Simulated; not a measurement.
The parent structure is MgSe in the rock salt structure (space group Fm-3m, No. 225; a = 5.449 Å).

The change: full substitution Se → Br; the structure is relaxed again.

Levels (PAW, earlier PAW set): PBEsol (420 eV, without spin-orbit coupling); r2SCAN (500 eV, scalar-relativistic without spin-orbit coupling).

The geometry is relaxed with PBEsol.

```
Quantity          Result
---------------  -------
PBEsol pressure  0.0 GPa
```

Question: What does r2SCAN give at this geometry for the pressure?

Answer: The pressure goes from zero to 0.9 GPa.

Single points use the geometry relaxed with PBEsol. Their cutoffs differ, which shifts pressures a little. Whether these cells are dynamically stable was not tested. As relaxed here, MgBr is a hypothetical phase, not in the database extracts checked. The final runs are not spin-polarised. An odd electron count without spin: MgBr.
